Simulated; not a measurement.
Step 5 of the relaxation of Al on the Si site + 1 H in alpha quartz, charge 0: positions (Å) and forces (eV/Å). These are PBE, PAW (plane waves to 420 eV) values and carry that method's errors. Γ-point k-points, no spin polarisation. The relaxation began from host sites, with small random moves. Other starts of this defect can end lower.

```
244
Lattice="15.0634 0.0000 0.0000 -7.5317 13.0453 0.0000 0.0000 0.0000 16.5285" Properties=species:S:1:pos:R:3:forces:R:3 pbc="T T T"
Al    -1.2842     2.0555     1.8640    0.0892   -0.1760   -0.0131
Si     2.3951     0.0001     3.6869    0.1300    0.0695    0.0004
Si     1.4194     2.3996    -0.1587    0.2549   -0.1253    0.0761
O     -1.0370     3.2825     3.0113    0.0200   -0.0021    0.1921
O      0.3876     1.7273     1.0268    1.8527   -1.0817   -0.2991
O      1.4681     1.1313     4.3786   -0.1055    0.0696    0.0582
O      0.8857     3.6936     4.8193   -0.0912    0.1499   -0.0229
O      3.3107     0.6976     2.5149   -0.1587   -0.0661    0.0193
O      2.7805     2.5650     0.6885    0.3382    0.1784    0.0110
Si    -1.1972     2.0730     7.3368    0.0000   -0.0202    0.0203
Si     2.3947     0.0009     9.1848    0.0234    0.0262    0.0103
Si     1.3234     2.3015     5.5149    0.1209   -0.0360   -0.0125
O     -1.0723     3.2378     8.4715   -0.0207   -0.0371   -0.0366
O      0.2464     1.8128     6.6331   -0.0254   -0.0169    0.0129
O      1.4393     1.1115     9.8901   -0.0013    0.0037   -0.0034
O      0.8198     3.6580    10.3147   -0.0106    0.0129   -0.0199
O      3.3459     0.6901     8.0581    0.0048   -0.0071    0.0062
O      2.7646     2.5512     6.2307   -0.0641   -0.0436   -0.0578
Si    -1.2073     2.0703    12.8490    0.0459   -0.0200    0.0259
Si     2.4265    -0.0183    14.6638   -0.0867    0.2908    0.0724
Si     1.3076     2.2776    11.0174    0.0155   -0.0095    0.0249
O     -1.0817     3.2466    13.9743   -0.0192    0.0047   -0.0163
O      0.2383     1.8024    12.1519    0.0022    0.0209    0.0053
O      1.4932     1.1423    15.3619    0.2050   -0.1482   -0.4102
O      0.8593     3.7353    15.7370   -0.0671    0.1417    0.2559
O      3.3561     0.6889    13.5440    0.1327   -0.0327   -0.1049
O      2.7481     2.5481    11.7264   -0.0286    0.0208   -0.0064
Si    -3.7085     6.4126     1.8411    0.0083    0.1004    0.0008
Si    -0.1032     4.3671     3.6945   -0.0430   -0.0946    0.1095
Si    -1.1985     6.6395     0.0124    0.0143   -0.0090   -0.0442
O     -3.5757     7.5785     2.9731   -0.0083    0.0057    0.0142
O     -2.2691     6.1587     1.1331    0.0135   -0.0012    0.0031
O     -1.0325     5.5011     4.4061    0.0324   -0.0213   -0.0399
O     -1.6812     8.0295     4.8226   -0.0186    0.0186    0.0201
O      0.8377     5.0479     2.5463    0.1538    0.0947   -0.0682
O      0.2476     6.9051     0.7015    0.0191   -0.0609    0.0536
Si    -3.7065     6.4255     7.3505   -0.0047   -0.0336    0.0059
Si    -0.1224     4.3486     9.1769    0.0294    0.0202    0.0396
Si    -1.1852     6.6509     5.5304    0.0410    0.0153    0.0466
O     -3.5927     7.5936     8.4800   -0.0359   -0.0224   -0.0265
O     -2.2617     6.1695     6.6561    0.0436    0.0095   -0.0135
O     -1.0768     5.4605     9.8833   -0.0008    0.0072    0.0125
O     -1.6893     8.0095    10.3090   -0.0137    0.0239   -0.0193
O      0.8311     5.0396     8.0530   -0.0162   -0.0118    0.0060
O      0.2516     6.9275     6.2407   -0.0356    0.0392    0.0246
Si    -3.7103     6.4262    12.8503    0.0071    0.0384   -0.0724
Si    -0.1632     4.3974    14.6411    0.0411   -0.0017   -0.1775
Si    -1.2007     6.6293    11.0100   -0.0160   -0.0373   -0.0086
O     -3.5822     7.5867    13.9860    0.0225    0.0234    0.0387
O     -2.2645     6.1576    12.1513   -0.0132    0.0003    0.0070
O     -1.0839     5.4825    15.3950   -0.0949    0.0676    0.0136
O     -1.6807     8.0159    15.8258   -0.0299    0.0509    0.0021
O      0.8047     5.0628    13.5260   -0.0688    0.0171   -0.0998
O      0.2419     6.9091    11.7035    0.0346    0.0651   -0.0083
Si    -6.2301    10.7701     1.8378    0.0933   -0.0583   -0.0062
Si    -2.6266     8.6939     3.6787    0.0139   -0.0110   -0.0483
Si    -3.7062    10.9660     0.0069    0.0268    0.1384   -0.0986
O     -6.0956    11.9509     2.9581   -0.0121    0.0884   -0.0510
O     -4.7876    10.5093     1.1307   -0.1067   -0.0131    0.0658
O     -3.5856     9.8103     4.3708   -0.0402    0.0268    0.0147
O     -4.1828    12.3531     4.7998    0.0126   -0.0084   -0.0256
O     -1.6843     9.3847     2.5427    0.0050    0.0158   -0.0120
O     -2.2729    11.2461     0.7137    0.0004   -0.0235    0.0207
Si    -6.2178    10.7717     7.3457    0.0122    0.0105    0.0353
Si    -2.6331     8.7010     9.1775    0.0170    0.0543    0.0391
Si    -3.7032    10.9668     5.5088    0.0167   -0.0050    0.0199
O     -6.0892    11.9362     8.4785   -0.0114   -0.0516   -0.0416
O     -4.7779    10.5014     6.6383   -0.0103    0.0204   -0.0100
O     -3.5840     9.8131     9.8879    0.0248   -0.0089   -0.0278
O     -4.1937    12.3571    10.3193   -0.0154    0.0210   -0.0054
O     -1.6837     9.3911     8.0485   -0.0216   -0.0357    0.0182
O     -2.2655    11.2409     6.2116    0.0047    0.0068   -0.0004
Si    -6.2209    10.7649    12.8521    0.0193    0.0577    0.0036
Si    -2.6290     8.6976    14.6929   -0.0232   -0.0089   -0.0069
Si    -3.7069    10.9747    11.0196   -0.0268   -0.0060    0.0018
O     -6.0866    11.9367    13.9847   -0.0363   -0.0870   -0.0529
O     -4.7816    10.4987    12.1485    0.0211    0.0010    0.0154
O     -3.5861     9.8085    15.4005   -0.0030   -0.0044   -0.0114
O     -4.1890    12.3597    15.8271    0.0069   -0.1242    0.0668
O     -1.6865     9.3924    13.5635    0.0098    0.0055   -0.0110
O     -2.2711    11.2471    11.7293   -0.0004   -0.0103   -0.0130
Si     3.8507     2.0792     1.8503   -0.1760    0.1849   -0.3889
Si     7.4256     0.0021     3.6677   -0.0451    0.0034   -0.0516
Si     6.3459     2.2804    -0.0054   -0.0950   -0.0580    0.0154
O      3.9494     3.2450     2.9671    0.0435    0.0183    0.0911
O      5.2663     1.8006     1.1241    0.1261   -0.0482    0.0088
O      6.4665     1.1150     4.3701    0.0023   -0.0195   -0.0009
O      5.8448     3.6522     4.8065    0.0287    0.0171    0.0060
O      8.3627     0.6895     2.5292    0.0210    0.0358   -0.0188
O      7.7727     2.5517     0.7055    0.0453    0.0248    0.0368
Si     3.8351     2.0710     7.3530    0.0194    0.0234    0.0391
Si     7.4121     0.0004     9.1816   -0.0212    0.0320    0.0222
Si     6.3414     2.2726     5.5093   -0.0160   -0.0195    0.0168
O      3.9625     3.2354     8.4854    0.0197   -0.0062    0.0062
O      5.2715     1.7955     6.6415    0.0116   -0.0001   -0.0052
O      6.4530     1.1117     9.8831    0.0040   -0.0183   -0.0127
O      5.8588     3.6654    10.3152   -0.0078    0.0236    0.0071
O      8.3547     0.6944     8.0529    0.0198    0.0185   -0.0100
O      7.7790     2.5471     6.2131   -0.0087   -0.0005   -0.0125
Si     3.8315     2.0803    12.8451   -0.0566   -0.0296    0.0171
Si     7.4163     0.0008    14.6881   -0.0472    0.0429    0.0354
Si     6.3392     2.2790    11.0109    0.0154   -0.0218    0.0068
O      3.9482     3.2346    13.9909   -0.0082    0.0188    0.0120
O      5.2659     1.8100    12.1437    0.0744    0.0264   -0.0352
O      6.4608     1.1160    15.3923    0.0355   -0.0242   -0.0159
O      5.8417     3.6583    15.8264    0.0048    0.0361   -0.0214
O      8.3578     0.6885    13.5538    0.0083    0.0179   -0.0002
O      7.7783     2.5402    11.7138    0.0019   -0.0131   -0.0287
Si     1.3110     6.4248     1.8457    0.0286    0.0464   -0.0803
Si     4.9071     4.3571     3.6823   -0.0190   -0.0215   -0.0777
Si     3.8198     6.6279     0.0032   -0.0028   -0.0414   -0.0160
O      1.4316     7.5869     2.9750   -0.0285    0.0378    0.0629
O      2.7526     6.1561     1.1360   -0.0194    0.0052   -0.0125
O      3.9485     5.4590     4.3863   -0.0126    0.0598    0.0445
O      3.3408     8.0062     4.8110   -0.0352    0.0103   -0.0182
O      5.8453     5.0432     2.5422   -0.0037    0.0002    0.0247
O      5.2629     6.8940     0.7009   -0.0063    0.0120   -0.0152
Si     1.3192     6.4262     7.3591    0.0074    0.0094   -0.0099
Si     4.9115     4.3546     9.1852   -0.0517   -0.0208   -0.0181
Si     3.8247     6.6270     5.5176   -0.0034   -0.0318   -0.0237
O      1.4419     7.5787     8.5020    0.0168   -0.0156    0.0243
O      2.7591     6.1552     6.6530   -0.0178    0.0069    0.0212
O      3.9557     5.4668     9.8888    0.0102    0.0103    0.0209
O      3.3436     8.0164    10.3257   -0.0129    0.0334   -0.0084
O      5.8546     5.0432     8.0538    0.0253    0.0338   -0.0439
O      5.2680     6.8951     6.2145    0.0010    0.0017   -0.0096
Si     1.3111     6.4426    12.8355   -0.0226    0.0469   -0.0109
Si     4.9029     4.3545    14.6938   -0.0041   -0.0288    0.0014
Si     3.8286     6.6315    11.0204    0.0325   -0.0336    0.0058
O      1.4342     7.5930    13.9797   -0.0366   -0.0451   -0.0396
O      2.7519     6.1554    12.1469    0.0501    0.0025   -0.0252
O      3.9393     5.4547    15.4030    0.0029    0.0136    0.0151
O      3.3345     8.0032    15.8180   -0.0097    0.0302   -0.0141
O      5.8475     5.0466    13.5655    0.0015   -0.0049   -0.0060
O      5.2659     6.8988    11.7314   -0.0216    0.0029   -0.0154
Si    -1.1946    10.7663     1.8404   -0.0073   -0.0052   -0.0134
Si     2.3934     8.6918     3.6765   -0.0012   -0.0149    0.0025
Si     1.3126    10.9711    -0.0029    0.0034    0.0236    0.0011
O     -1.0660    11.9322     2.9679    0.0241    0.0494    0.0360
O      0.2370    10.4960     1.1233   -0.0176   -0.0135    0.0051
O      1.4468     9.8106     4.3794    0.0082    0.0095   -0.0186
O      0.8338    12.3586     4.8015    0.0253   -0.0420    0.0479
O      3.3371     9.3491     2.5278    0.0349    0.0082   -0.1035
O      2.7484    11.2296     0.7073    0.0253   -0.0090    0.0121
Si    -1.1922    10.7700     7.3432    0.0145    0.0014   -0.0178
Si     2.3892     8.6998     9.1960    0.0156   -0.0170   -0.0271
Si     1.3215    10.9768     5.5079    0.0135    0.0125   -0.0271
O     -1.0710    11.9325     8.4769   -0.0020   -0.0155   -0.0148
O      0.2461    10.5025     6.6356   -0.0407    0.0093    0.0369
O      1.4290     9.8091     9.8941   -0.0060    0.0029    0.0124
O      0.8243    12.3583    10.3171   -0.0044    0.0028   -0.0090
O      3.3286     9.3881     8.0617    0.0083    0.0364   -0.0206
O      2.7566    11.2432     6.2214   -0.0028    0.0003   -0.0146
Si    -1.1987    10.7734    12.8585    0.0066    0.0189    0.0105
Si     2.3906     8.6989    14.6887    0.0255    0.0297   -0.0031
Si     1.3106    10.9766    11.0214    0.0299    0.0061    0.0238
O     -1.0803    11.9404    13.9881    0.0022   -0.0284   -0.0119
O      0.2414    10.5056    12.1557   -0.0108   -0.0008    0.0136
O      1.4356     9.8108    15.3894    0.0111   -0.0159   -0.0080
O      0.8255    12.3524    15.8184    0.0193   -0.0202    0.0349
O      3.3405     9.3790    13.5552   -0.0047   -0.0076   -0.0046
O      2.7541    11.2395    11.7219   -0.0315   -0.0033   -0.0255
Si     8.8598     2.0726     1.8250   -0.1358    0.0256    0.0557
Si    12.4016    -0.0500     3.6930   -0.2993   -0.0601    0.0554
Si    11.3589     2.2907    -0.0458    0.0351   -0.2289    0.0433
O      8.9721     3.2334     2.9638    0.0022   -0.0199   -0.0100
O     10.2775     1.8198     1.0978    0.2609   -0.0054   -0.1100
O     11.4356     1.0646     4.4109    0.1122   -0.0944   -0.1212
O     10.8672     3.6409     4.8048    0.0239   -0.0151    0.0010
O     13.3254     0.5638     2.5581    0.2750    0.0006   -0.2799
O     12.8023     2.5852     0.5641    0.0933   -0.0793   -0.1068
Si     8.8466     2.0761     7.3497   -0.0060   -0.0114    0.0117
Si    12.4347     0.0028     9.1797    0.0308   -0.0052   -0.0126
Si    11.3510     2.2555     5.5074    0.0356   -0.0112    0.0810
O      8.9619     3.2449     8.4779    0.0000    0.0122    0.0186
O     10.2888     1.8068     6.6610    0.0091    0.0244    0.0089
O     11.4790     1.1108     9.8867   -0.0118    0.0020   -0.0148
O     10.8646     3.6570    10.3130    0.0090   -0.0214    0.0222
O     13.3847     0.6922     8.0516    0.0198    0.0123    0.0108
O     12.7930     2.5373     6.2099   -0.0528   -0.0061   -0.0424
Si     8.8449     2.0714    12.8507   -0.0581   -0.0051   -0.0042
Si    12.4158     0.0032    14.6908   -0.0015    0.0395   -0.1187
Si    11.3499     2.2747    11.0158    0.0198    0.0226   -0.0126
O      8.9453     3.2486    13.9679   -0.0330   -0.0148   -0.0342
O     10.2847     1.7988    12.1502    0.0183    0.0076    0.0029
O     11.4262     1.0946    15.3583   -0.0991    0.1157    0.0647
O     10.8468     3.6620    15.7815   -0.1357    0.1179   -0.0357
O     13.3798     0.6961    13.5675   -0.0398   -0.0233    0.0093
O     12.7909     2.5468    11.7190   -0.0291    0.0088   -0.0388
Si     6.3338     6.4237     1.8328    0.0063   -0.0189    0.0397
Si     9.9306     4.3373     3.6746   -0.0660   -0.0088   -0.0220
Si     8.8463     6.6245    -0.0025   -0.0543    0.0108   -0.0016
O      6.4610     7.5873     2.9642    0.0102    0.0173    0.0005
O      7.7699     6.1509     1.1250    0.0256   -0.0064   -0.0077
O      8.9753     5.4508     4.3805    0.0235   -0.0412   -0.0366
O      8.3665     7.9982     4.7972    0.0072    0.0088   -0.0047
O     10.8712     5.0353     2.5446   -0.0064   -0.0354    0.0158
O     10.2819     6.8919     0.7099    0.0413   -0.0286    0.0256
Si     6.3400     6.4235     7.3438   -0.0116   -0.0447    0.0210
Si     9.9230     4.3511     9.1813   -0.0261   -0.0031    0.0054
Si     8.8506     6.6166     5.5058    0.0160    0.0352    0.0316
O      6.4642     7.5873     8.4747    0.0002    0.0117    0.0070
O      7.7758     6.1477     6.6356    0.0075    0.0116    0.0146
O      8.9726     5.4651     9.8875   -0.0075    0.0051    0.0006
O      8.3599     8.0117    10.3115   -0.0083   -0.0016    0.0130
O     10.8754     5.0419     8.0573    0.0086    0.0373   -0.0346
O     10.2878     6.8916     6.2151   -0.0339    0.0011   -0.0201
Si     6.3400     6.4274    12.8593    0.0000   -0.0010    0.0005
Si     9.9045     4.3551    14.6724   -0.0611    0.1056   -0.0906
Si     8.8468     6.6305    11.0160    0.0118    0.0000    0.0135
O      6.4660     7.5900    13.9924    0.0058    0.0150    0.0202
O      7.7760     6.1554    12.1484   -0.0027    0.0085    0.0177
O      8.9570     5.4730    15.3814    0.0103    0.0154   -0.0037
O      8.3646     8.0157    15.8318   -0.0149    0.0148    0.0047
O     10.8511     5.0470    13.5389   -0.0196   -0.0378    0.0164
O     10.2865     6.9091    11.7183    0.0126    0.0138   -0.0080
Si     3.8108    10.7510     1.8489   -0.0285   -0.0164   -0.0149
Si     7.4112     8.6960     3.6800   -0.0283   -0.0811   -0.0063
Si     6.3202    10.9866     0.0055   -0.0450    0.0554   -0.0566
O      3.8914    11.8662     3.0199   -0.0051    0.0532    0.2178
O      5.2539    10.5034     1.1327    0.0081    0.0219    0.0254
O      6.4597     9.7982     4.3943    0.0049   -0.0044   -0.0164
O      5.8145    12.3331     4.8478   -0.0467   -0.0463    0.1249
O      8.3525     9.3951     2.5460   -0.0092    0.0150    0.0083
O      7.7689    11.2663     0.7085   -0.0208    0.0466    0.0005
Si     3.8243    10.7654     7.3524   -0.0203   -0.0614    0.0298
Si     7.4151     8.7004     9.1790   -0.0111    0.0133    0.0285
Si     6.3238    10.9613     5.5277    0.0201   -0.0473    0.0615
O      3.9508    11.9339     8.4785    0.0094    0.0119    0.0118
O      5.2644    10.4676     6.6627    0.0349   -0.0251    0.0237
O      6.4628     9.8127     9.8860    0.0230   -0.0354   -0.0535
O      5.8458    12.3580    10.3160    0.0118   -0.0008    0.0020
O      8.3623     9.3896     8.0500    0.0198   -0.0033    0.0009
O      7.7716    11.2407     6.2191   -0.0125   -0.0003   -0.0165
Si     3.8264    10.7606    12.8496   -0.0147    0.0094    0.0214
Si     7.4146     8.7039    14.7030    0.0080   -0.0575   -0.0215
Si     6.3324    10.9749    11.0160    0.0425    0.0213    0.0245
O      3.9537    11.9180    13.9824    0.0411    0.0133    0.0047
O      5.2649    10.4906    12.1438   -0.0061   -0.0087    0.0032
O      6.4642     9.8177    15.4065   -0.0101    0.0339    0.0393
O      5.8480    12.3685    15.8148    0.0481   -0.1324    0.1283
O      8.3599     9.3924    13.5690   -0.0041   -0.0135    0.0073
O      7.7719    11.2463    11.7279   -0.0569   -0.0007   -0.0344
H      1.1160     0.9904     1.1075   -2.4714    0.5047    1.0962
```

The cell's energy here lies 0.85 eV above the relaxed end, reached after 16 steps.
